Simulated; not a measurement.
**By hand: energy of one form of Li over another**

We look at the energy of one form of Li over another. The value is E(A) − E(B), in meV per atom.

A: Li (hcp, P6₃/mmc), 2 atoms in the cell; this is a structure built by hand that this text hasn't matched to a measured one.
```xyz
2
Lattice="3.0571 0.0000 0.0000 -1.5285 2.6475 0.0000 0.0000 0.0000 5.0040" Properties=species:S:1:pos:R:3 pbc="T T T"
Li     0.0000     1.7650     3.7530
Li     1.5285     0.8825     1.2510
```

B: Li (bcc, Im-3m), 1 atom in the cell. Conventional cell: a = 3.439 Å, b = 3.439 Å, c = 3.439 Å, α = 90.00°, β = 90.00°, γ = 90.00°.

Method: PAW, neutral cells at 0 K with nuclei at rest, on structures from PBE. The program runs with its default PAW set. A dispersion term (D3(BJ), or D4 for r2SCAN) was computed beside these levels and is taken off wherever the name lacks it.

Total energies of the cells in eV, at zero smearing width. They compare only within one column; the weights balance every element.

```tsv
cell	atoms	weight	PBE
A: Li (hcp)	2	+1	-409.37636
B: Li (bcc)	1	−2	-204.68678
```

PBE: (-409.37636) − 2 × (-204.68678) = -0.003 eV; dividing by 2 atoms gives -1 meV/atom.
